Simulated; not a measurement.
Input:

Host crystal: rock-salt MgO, with a band gap (PBE, scalar-relativistic without spin-orbit coupling).

End structure of NH2 on the 1x1 (100) surface of rock-salt MgO (cut with top plane Mg + O), one in a 2x2 cell, started at the site 'top Mg':

```yaml
crystal:
  lattice:
    - [6.01553, 0.00000, 0.00000]
    - [0.00000, 6.01553, 0.00000]
    - [0.00000, 0.00000, 25.50000]
  atoms:
    - { symbol: Mg, position: [0.25000, 0.25000, 0.37584] }
    - { symbol: Mg, position: [0.25000, 0.75000, 0.37584] }
    - { symbol: Mg, position: [0.75000, 0.25000, 0.37584] }
    - { symbol: Mg, position: [0.75000, 0.75000, 0.37584] }
    - { symbol: O, position: [0.00000, 0.00000, 0.37390] }
    - { symbol: O, position: [0.00000, 0.50000, 0.37390] }
    - { symbol: O, position: [0.50000, 0.00000, 0.37390] }
    - { symbol: O, position: [0.50000, 0.50000, 0.37390] }
    - { symbol: Mg, position: [0.00000, 0.00000, 0.45809] }
    - { symbol: Mg, position: [0.00000, 0.50000, 0.45809] }
    - { symbol: Mg, position: [0.50000, 0.00000, 0.45809] }
    - { symbol: Mg, position: [0.50000, 0.50000, 0.45809] }
    - { symbol: O, position: [0.25000, 0.25000, 0.45846] }
    - { symbol: O, position: [0.25000, 0.75000, 0.45846] }
    - { symbol: O, position: [0.75000, 0.25000, 0.45846] }
    - { symbol: O, position: [0.75000, 0.75000, 0.45846] }
    - { symbol: Mg, position: [0.25156, 0.24869, 0.54194] }
    - { symbol: Mg, position: [0.25156, 0.75131, 0.54194] }
    - { symbol: Mg, position: [0.74844, 0.24869, 0.54194] }
    - { symbol: Mg, position: [0.74844, 0.75131, 0.54194] }
    - { symbol: O, position: [0.00000, 0.00000, 0.54136] }
    - { symbol: O, position: [0.00000, 0.50000, 0.54127] }
    - { symbol: O, position: [0.50000, 0.00000, 0.54192] }
    - { symbol: O, position: [0.50000, 0.50000, 0.54163] }
    - { symbol: Mg, position: [0.00000, 0.00000, 0.62300] }
    - { symbol: Mg, position: [0.00000, 0.50000, 0.62357] }
    - { symbol: Mg, position: [0.50000, 0.00000, 0.62984] }
    - { symbol: Mg, position: [0.50000, 0.50000, 0.62411] }
    - { symbol: O, position: [0.24699, 0.25256, 0.62577] }
    - { symbol: O, position: [0.24699, 0.74744, 0.62577] }
    - { symbol: O, position: [0.75301, 0.25256, 0.62577] }
    - { symbol: O, position: [0.75301, 0.74744, 0.62577] }
    - { symbol: N, position: [0.50000, 0.00000, 0.71417] }
    - { symbol: H, position: [0.63629, 0.00000, 0.73851] }
    - { symbol: H, position: [0.36371, 0.00000, 0.73851] }
```

Model: 35-atom slab, 6.4 Å thick at the start under the adsorbate (thin: gaps and levels are the slab's own), 3x3x1 mesh, Fermi-Dirac 0.01 eV, dipole correction, single point; on the structure that PBE left under its start's symmetry; spin-polarised, ending with about 1.0 μB a cell; orders that need a larger cell were not tried, no spin-orbit, no U, no dispersion correction. The program's check for a lower electronic state was not made. At the end it is bonded to Mg. In PBE this state lies 0.09 eV over the lowest of the starts that converged ('bridge Mg-O (span 2.1 Å)').

A negative adsorption energy means that the adsorbate is more stable on the surface than in its reference.

**Question.** Predict the adsorption energy against NH3(g) − ½ H2(g) at the same level from r2SCAN, at the PBE geometry and the start's symmetry.

**Answer.** 1.98 eV

**Question.** Estimate the change of the step from the bottom to the top vacuum level, against the clean slab that r2SCAN, at the PBE geometry and the start's symmetry returns for this input.

**Answer.** -1.57 eV
